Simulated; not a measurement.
An unnamed-code run: WO2; PBEsol (unnamed code), without spin-orbit coupling.

Input:

Unnamed-code input:
```yaml
crystal:
  lattice:
    - [4.9549429816, 0, 0]
    - [0, 4.9549429816, 0]
    - [0, 0, 2.6709619958]
  atoms:
    - { symbol: W, position: [0, 0, 0] }
    - { symbol: W, position: [0.5, 0.5, 0.5] }
    - { symbol: O, position: [0.7802400086, 0.7802400086, 0.5] }
    - { symbol: O, position: [0.2197599914, 0.2197599914, 0.5] }
    - { symbol: O, position: [0.7197599914, 0.2802400086, 0] }
    - { symbol: O, position: [0.2802400086, 0.7197599914, 0] }
basis: { ecutwfc: 420, ecutrho_ratio: 4, xc_grid: 2, fft_grid_basis: typed }
kpoints: { mp_grid: { grid: [10, 10, 17] } }
hamiltonian:
  xc: pbesol
  dispersion: none
  pseudopotentials: { kind: paw }
scf: { occupations: { method: fermi_dirac, width: 0.05 }, convergence: { dr2_threshold: 0.0000000006 } }
output: { forces: true, stress: true }
```

Output:

```
WARN dft: RAYON_NUM_THREADS=2 ignored (pool sized by the plan → 2); use --threads N
Pseudopotentials: kind: paw
Pseudopotential: W, paw, valence charge 14
Pseudopotential: O, paw, valence charge 6
Functional definition: PBEsol
Crystal: 6 atoms, lattice volume = 65.576 Å³
Basis set: ecut = 420 eV, 1333 PW (Γ), exchange–correlation on 72×72×36 points (8 copies of the dense FFT grid, shifted against one another)
Bands: 32, of which v1, the nominal top of the filled ones, is band 26 counted from 1 (25 counted from 0)
Symmetry: 16 space group operations
Space group: P42/mnm (ITA 136), of the structure as read, at distance tolerance 4.0e-5 Å
k-points: 189 of 1700
PAW frozen core: W, regenerated for the run's functional, and the local potential with it
PAW frozen core: O, regenerated for the run's functional, and the local potential with it
Initial density: superposition of atomic densities (neutral atoms: chi_scale 0, normalization atom), corrected by the library's trained network
Initial wavefunctions: pseudopotential atomic-orbital guess
Eigensolver: davidson
Functional: x = pbesol(κ = 0.804, μ = 0.12345679012345678), c = pbesol(β = 0.046)
SCF iter   1: F=—  HF=-22758.067879 eV  |F-HF|=—  |Δ(HF+E_count)|=         —  Δρ=1.87e-2  dr2=1.73e-1  ethr=1.77e-3  ⟨swp⟩=6.0  Hψ=26046  notcnv=0
all-band conjugate gradients solve this SCF's bands
preconditioner: auto → LDOS
SCF iter   2: F=—  HF=-22758.076601 eV  |F-HF|=—  |Δ(HF+E_count)|=   8.72e-3  Δρ=2.04e-2  dr2=1.94e-1  ethr=3.34e-4  ⟨swp⟩=2.5  Hψ=12167  notcnv=0  defer=110
SCF iter   3: F=—  HF=-22758.026751 eV  |F-HF|=—  |Δ(HF+E_count)|=   4.98e-2  Δρ=1.22e-3  dr2=4.74e-4  ethr=3.34e-4  ⟨swp⟩=2.0  Hψ=10181  notcnv=0  defer=110
SCF iter   4: F=—  HF=-22758.026833 eV  |F-HF|=—  |Δ(HF+E_count)|=   8.18e-5  Δρ=1.13e-4  dr2=5.12e-6  ethr=9.12e-7  ⟨swp⟩=2.3  Hψ=10638  notcnv=0  defer=110
SCF iter   5: F=—  HF=-22758.026705 eV  |F-HF|=—  |Δ(HF+E_count)|=   1.28e-4  Δρ=1.99e-5  dr2=1.12e-7  ethr=9.84e-9  ⟨swp⟩=2.4  Hψ=10378  notcnv=0  defer=110
SCF iter   6: F=—  HF=-22758.026705 eV  |F-HF|=—  |Δ(HF+E_count)|=   6.21e-8  Δρ=3.89e-6  dr2=4.92e-9  ethr=2.16e-10  ⟨swp⟩=2.1  Hψ=9093  notcnv=0  defer=110
SCF iter   7: F=-22758.026705 eV  HF=-22758.026705 eV  |F-HF|=6.91e-11  |Δ(HF+E_count)|=  2.80e-10  Δρ=8.49e-7  dr2=2.16e-10  ethr=1.15e-12  ⟨swp⟩=5.5  Hψ=24337  notcnv=0
SCF 1 converged in 7 iterations: F = -22758.026705 eV  dr2 = 2.16e-10
SCF converged after 7 iterations
Free energy (F): -22758.026705 eV
Harris-Foulkes:  -22758.026705 eV  (|F-HF|=6.91e-11)
Internal energy: -22758.014971 eV  (E = F + TS)
E sigma→0 (E₀):  -22758.020838 eV
Entropy (-TS):   -0.011733 eV (-1.956 meV/atom)
Fermi energy:    14.459931 eV
--- Per-component energies (eV) ---
  E_band       = -336.544092
  E_kinetic    = 1602.137552
  E_local      = -3105.630820  (includes V_loc(G=0)·N_el)
  E_nonlocal   = 198.463114
  E_hartree    = 1107.116213
  E_xc         = -819.674185
  E_vxc        = -848.409744  (∫ρ·V_xc dr)
  E_paw        = -17481.833776  (= ΣΔE_a)
  E_vpaw       = -397.346412  (= ΣTr[D̂ρ^β])
  E_aug_tail   = 0.009756  (compensation charges beyond the density's cutoff)
  E_ewald      = -4259.187561
  E_core_change = 0.584736  (= ΣΔE_core)
  E_smearing   = -0.011733  (= −TS)
  E_closure    = 0.000000  (closes the sum)
  Σ components = -22758.026705   (vs F -22758.026705, Δ=0.00e0)
  [band-id]    e_kinetic+e_local+e_nonlocal+2·e_hartree+e_vxc+e_vpaw+e_augmentation_tail = -336.544129   (vs E_band -336.544092, Δ=-3.63e-5)
--- Forces (eV/Å), atoms counted from 1 ---
  atom   1  W     -0.00000000    -0.00000000     0.00000000
  atom   2  W     -0.00000000     0.00000000     0.00000000
  atom   3  O      0.00003109     0.00003109     0.00000000
  atom   4  O     -0.00003109    -0.00003109     0.00000000
  atom   5  O     -0.00003109     0.00003109     0.00000000
  atom   6  O      0.00003109    -0.00003109     0.00000000
  max |Σ_I F_I| component: 0.00e0 eV/Å
--- Stress (GPa, compression-positive) ---
       -0.001161       0.000000       0.000000
        0.000000      -0.001161       0.000000
        0.000000       0.000000       0.001225
  P = ⅓ Tr σ = -0.0004 GPa (-0.004 kbar)
  The stress holds the Pulay correction. Without it, at fixed plane waves, as pw.x and ABINIT print it: P = -0.7748 GPa
  The stress includes an estimate of the error left by incomplete SCF convergence (largest component -0.0004 GPa).
--- Band table ---
  band table: none
```

Stability against distortions was not tested. No Hubbard U is applied, and correlation can decide whether such a compound is a metal. The base started in a six-atom P2_1/c cell and relaxed to P4_2/mnm at this level. That start is not the known monoclinic phase of WO2, whose W atoms pair up along the rutile c axis: the pairing needs a doubled cell, so it could not form here. The final runs are not spin-polarised. The cell is WO2 in the ideal, undistorted rutile structure (space group P4_2/mnm, No. 136), not its ground state.
